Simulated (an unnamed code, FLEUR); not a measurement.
A FLEUR input for a self-consistent single point of Sr (P6_3/mmc, 2 atoms in the cell) (DFT, PBEsol, all-electron FLAPW (FLEUR), scalar-relativistic valence):

Input of the input generator:

```
Sr
&input film=f /
1.0000000000 0.0000000117 0.0000000000
-0.5000000102 0.8660253979 0.0000000000
0.0000000000 0.0000000000 1.6378128662
8.0476212824
1.0 1.0 1.0

2
38 0.3333333333 0.6666666667 0.2500000000
38 0.6666666667 0.3333333333 0.7500000000

&comp jspins=1 /
&exco xctyp='PBEs' /
&kpt div1=12 div2=12 div3=7 gamma=t /
&end /
```

```xml
<?xml version="1.0" encoding="UTF-8" standalone="no"?>
<fleurInput fleurInputVersion="0.39">
   <comment>
      Sr                                                                                                  
   </comment>
   <calculationSetup>
      <cutoffs Kmax="3.8" Gmax="13.3" GmaxXC="13.3" numbands="0"/>
      <scfLoop itmax="60" minDistance="0.00001" maxIterBroyd="40" imix="Anderson" alpha="0.05" precondParam="0.0" spinf="2.0"/>
      <coreElectrons ctail="T" frcor="F" kcrel="0" coretail_lmax="0"/>
      <xcFunctional name="PBEs" relativisticCorrections="F"/>
      <magnetism jspins="1"/>
      <soc l_soc="F" theta="0.0" phi="0.0" spav="F"/>
      <expertModes spex="0" secvar="F"/>
      <geometryOptimization l_f="T" forcealpha="1.0" forcemix="BFGS" epsdisp="0.00001" epsforce="0.00001"/>
      <ldaU l_linMix="F" mixParam="0.05" spinf="1.0"/>
   </calculationSetup>
   <cell>
      <bzIntegration valenceElectrons="20.0" mode="gauss" fermiSmearingEnergy="0.00999582">
         <kPointListSelection listName="default-1"/>
         <!-- k-points included here -->
         <xi:include xmlns:xi="http://www.w3.org/2001/XInclude" href="kpts.xml"> </xi:include>
      </bzIntegration>
      <!-- symmetry operations included here -->
      <xi:include xmlns:xi="http://www.w3.org/2001/XInclude" href="sym.xml"> </xi:include>
      <bulkLattice scale="1.0">
         <bravaisMatrix>
            <row-1>    8.0476212823999997     0.0000000941571690     0.0000000000000000</row-1>
            <row-2>   -4.0238107232857363     6.9694444232389676     0.0000000000000000</row-2>
            <row-3>    0.0000000000000000     0.0000000000000000    13.1804976786196626</row-3>
         </bravaisMatrix>
      </bulkLattice>
   </cell>
   <atomSpecies>
      <species name="Strontium (Sr)" element="Sr" atomicNumber="38">
         <mtSphere radius="2.68" gridPoints="925" logIncrement="0.014"/>
         <atomicCutoffs lmax="10" lnonsphr="8"/>
         <electronConfig flipSpins="F">
            <coreConfig>(1s1/2) (2s1/2) (2p1/2) (2p3/2) (3s1/2) (3p1/2) (3p3/2) (3d3/2) (3d5/2)</coreConfig>
            <valenceConfig>(4s1/2) (4p1/2) (4p3/2) (5s1/2)</valenceConfig>
         </electronConfig>
         <energyParameters s="5" p="5" d="4" f="4"/>
         <lo type="SCLO" l="0" n="4" eDeriv="0"/>
         <lo type="SCLO" l="1" n="4" eDeriv="0"/>
      </species>
   </atomSpecies>
   <atomGroups>
      <atomGroup species="Strontium (Sr)">
         <relPos label="                   1">1.000/3.000 -1.000/3.000 1.000/4.000</relPos>
         <relPos label="                   2">-1.000/3.000 1.000/3.000 -1.000/4.000</relPos>
         <force calculate="T" relaxXYZ="TTT"/>
      </atomGroup>
   </atomGroups>
   <output dos="F" band="F" slice="F">
      <checks vchk="F" cdinf="F"/>
      <bandDOS minEnergy="-.5*Htr" maxEnergy="0.5*Htr" sigma="0.015" storeEVData="T"/>
      <vacuumDOS vacdos="F" integ="F" star="F" nstars="0" locx1="0.0" locy1="0.0" locx2="0.0" locy2="0.0" nstm="0" tworkf="0.0"/>
      <unfoldingBand unfoldBand="F" supercellX="1" supercellY="1" supercellZ="1"/>
      <plotting iplot="0" polar="F">
         <plot TwoD="T" vec1="  1.0  0.0  0.0" vec2="  0.0  1.0  0.0" vec3="  0.0  0.0  1.0" zero="  0.0  0.0  0.0" file="plot"/>
      </plotting>
      <chargeDensitySlicing numkpt="0" minEigenval="0.0" maxEigenval="0.0" nnne="0" pallst="F"/>
      <specialOutput eonly="F"/>
      <magneticCircularDichroism mcd="F" energyLo="-10.0" energyUp="0.0"/>
   </output>
  <!-- We include the file relax.xml here to enable relaxations (see documentation) -->
  <xi:include xmlns:xi="http://www.w3.org/2001/XInclude" href="relax.xml"> <xi:fallback/> </xi:include>
</fleurInput>
```

Q: Write the same calculation as an input for the unnamed code.

A: This is the input that was run; spellings and numerical settings could be chosen otherwise.

Unnamed-code input:
```yaml
crystal:
  lattice:
    - [4.25861800, 0.00000000, 0.00000000]
    - [-2.12930900, 3.68807100, 0.00000000]
    - [0.00000000, 0.00000000, 6.97481900]
  atoms:
    - { symbol: Sr, position: [0.33333300, 0.66666700, 0.25000000] }
    - { symbol: Sr, position: [0.66666700, 0.33333300, 0.75000000] }
kpoints:
  mp_grid: { grid: [12, 12, 7] }
hamiltonian:
  xc: pbesol
  pseudopotentials: { paw: { folder: ./paw }, kind: paw }
scf:
  occupations: { method: gaussian, width: 0.272 eV }
output:
  forces: true
  eigenvalues: true
  stress: true
```

Basis settings and potentials, where a program has them, do not carry over. This input uses DFT, PBEsol, plane waves, PAW files made with PBE.

The starting cell comes from a database of computed structures (which also holds hypothetical and non-ambient phases and stackings), without a prior relaxation at this level. Its lattice was rescaled by a random factor within 2.5 % of one.
